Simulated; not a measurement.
Start from ZnS in the zinc blende structure (space group F-43m, No. 216).

```
CELL_PARAMETERS angstrom
      0.00000     2.72172     2.72172
      2.72172     0.00000     2.72172
      2.72172     2.72172     0.00000
ATOMIC_POSITIONS crystal
  Zn 0.00000 0.00000 0.00000
  S  0.25000 0.25000 0.25000
```

Cartesian axes are those of the cell as printed.

Level of theory: PBE (plane waves to 420 eV, PAW, no spin-orbit coupling).

Before the change:

- Valence-band top at Γ = 0.00, 0.00, 0.00 eV
- Pressure = 0.01 GPa

One thing is altered: a pure shear with ε_xy = ε_yx = 0.0143, atoms relaxed at fixed cell.

### Question
What does the calculation give for the valence-band top at Γ, pressure and largest internal atomic displacement after the change?

### Answer
The valence-band top at Γ (three highest levels, from the VBM) goes from 0.00, 0.00, 0.00 eV to 0.00, -0.08, -0.14 eV; the pressure (mean of the normal stresses, compression positive) stays essentially unchanged (0.01 GPa against 0.02 GPa); the largest internal atomic displacement is 0.013 Å.

The levels and masses belong to the bands next to the band gap. The cells carry an imposed strain or load. No phonon test of stability was made.

The program is a quantum-chemistry and plane-wave code.
